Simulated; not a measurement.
A slab of three WS₂ layers, with vacuum between its periodic images along c (within 0.1 Å of P-6m2, No. 187, 9 atoms in the cell; start mp-1025571; a measured phase of this formula has another space group), treated with LDA (PAW).

Run with plane-wave cutoff 520 eV, 12×12×2 k mesh (along the axes of the cell as run), Fermi–Dirac smearing 0.01 eV, no spin polarisation, scalar-relativistic PAW data made under PBE.

Cell (relaxed at this level):

```cif
data_S6W3
_chemical_formula_sum 'W3 S6'
_space_group_name_H-M_alt 'P 1'
_space_group_IT_number 1
_cell_length_a 3.12638
_cell_length_b 3.12638
_cell_length_c 27.33389
_cell_angle_alpha 90.000
_cell_angle_beta 90.000
_cell_angle_gamma 120.000
loop_
_space_group_symop_operation_xyz
  'x, y, z'
loop_
_atom_site_label
_atom_site_type_symbol
_atom_site_fract_x
_atom_site_fract_y
_atom_site_fract_z
_atom_site_occupancy
W1 W 0.00000 0.00000 0.65969 1
W2 W 0.66667 0.33333 0.88197 1
W3 W 0.66667 0.33333 0.43747 1
S1 S 0.00000 0.00000 0.93904 1
S2 S 0.00000 0.00000 0.49464 1
S3 S 0.66667 0.33333 0.71684 1
S4 S 0.00000 0.00000 0.82481 1
S5 S 0.00000 0.00000 0.38041 1
S6 S 0.66667 0.33333 0.60254 1
```

### Question
Predict the band gap and Γ–Γ gap.

### Answer

- band gap = 1.10 eV (on the SCF k mesh)
- Γ–Γ gap = 2.43 eV

Spin–orbit coupling is not included.

Computed values are for the static lattice.

The result took roughly 5 core-minutes.

A start named mp-… is a Materials Project structure, which need not be a measured phase.
